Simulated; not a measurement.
Consider the energy of the reaction as written. Reaction: 4 C (graphite) + Cu (fcc) → cell A. A negative value means that the right-hand side lies lower.

Cell A: a hypothetical stack of composition CuC4, two flat graphene sheets with a flat Cu layer between them, set up from C (diamond, Fd-3m) (111) but with no diamond bonding left, 5 atoms, hexagonal cell of 2.52 Å (5.5 Å²), symmetry P6/mmm, 6.6 Å thick under 16 Å of vacuum, in-plane vectors held at those of diamond (111), which stretches the graphene sheets; planes from bottom to top: C2 | Cu | C2; spin state with PBE: run without spin, k-point mesh 21×21×1.
```
CELL_PARAMETERS angstrom
      2.51510     0.00000     0.00000
     -1.25755     2.17814     0.00000
      0.00000     0.00000    22.32412
ATOMIC_POSITIONS crystal
  C  0.33333 0.66667 0.35328
  C  0.66667 0.33333 0.35328
  Cu 0.00000 0.00000 0.50000
  C  0.33333 0.66667 0.64672
  C  0.66667 0.33333 0.64672
```

Reference: C (graphite, P6₃/mmc), 4 atoms in the cell, k-point mesh 18×18×6 on the run's own vectors. Conventional cell: a = b = 2.4650 Å, c = 6.7419 Å, α = β = 90.00°, γ = 120.00°.

Reference: Cu (fcc, Fm-3m), 1 atom in the cell; spin state with PBE: run without spin, k-point mesh 28×28×28 on the run's own vectors. Conventional cell: a = b = c = 3.563 Å, α = β = γ = 90.00°.

Plane-wave PAW calculations with the program, its default PAW set, cutoff 420 eV, 500 eV for r2SCAN. The structures are at rest with PBE+D3(BJ), within the held lattices; other levels are single points on them. Neutral cells; Fermi-Dirac smearing of at most 0.10 eV in the solids, energies taken to zero width. The lattices are those relaxed with PBE+D3(BJ) or held as stated, so at other levels the solids can be strained, which adds to the spread. A dispersion term (D3(BJ), or D4 for r2SCAN) was computed beside these levels and is taken off wherever the name lacks it. Nuclei at rest; no vibrational terms. No structure search was made; lower ones may exist. Values are for these cell sizes. Cell A has symmetry P6/mmm and got no random move, so less symmetric positions, which may lie lower, weren't tried.

Question: Estimate the value that r2SCAN+D4 returns for this input.

Answer: 1.21 eV, for 4 C (graphite) + Cu (fcc) → cell A.

Question: What do the other levels give, and how wide is the spread?

Answer: 
```json
[
 {"Method": "PBE", "value (eV)": "0.83", "less r2SCAN+D4": "-0.38"},
 {"Method": "PBE+D3(BJ)", "value (eV)": "1.22", "less r2SCAN+D4": "0.01"},
 {"Method": "r2SCAN", "value (eV)": "1.05", "less r2SCAN+D4": "-0.16"}
]
```

The levels span 0.39 eV, from PBE (0.83) to PBE+D3(BJ) (1.22).
